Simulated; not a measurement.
A computed series for GaCuSe2: response to strain

Start from GaCuSe$_{2}$ in the chalcopyrite structure (space group I-42d, No. 122; a = 5.672 Å, c = 11.263 Å).

Strains are applied to the cell and any free atomic positions relax.

Calculations: Kohn–Sham DFT with the PBE functional, run with PAW and 420 eV plane waves, spin-orbit coupling left out.

Notes on the quantities. pressure: mean of the normal stresses, compression positive.

```json
[
 {"isotropic strain (%)": "-3", "pressure (GPa)": "6.9"},
 {"isotropic strain (%)": "-2.25", "pressure (GPa)": "4.8"},
 {"isotropic strain (%)": "-1.5", "pressure (GPa)": "?"},
 {"isotropic strain (%)": "-0.75", "pressure (GPa)": "1.4"},
 {"isotropic strain (%)": "0", "pressure (GPa)": "0.0"}
]
```

Q: Fit P = P₀ − Bδ + Cδ² with δ = (1 + ε)³ − 1 to the rows shown and predict the withheld row.

A: Least squares on the printed values gives P₀ = 0.0 GPa, B = 55.0 GPa (at held cell shape), C = 272 GPa (largest residual 0.0 GPa); this predicts 3.0 GPa, and the run gives 3.0 GPa, in agreement.

Stability against distortions was not tested. All final runs are without spin polarisation.
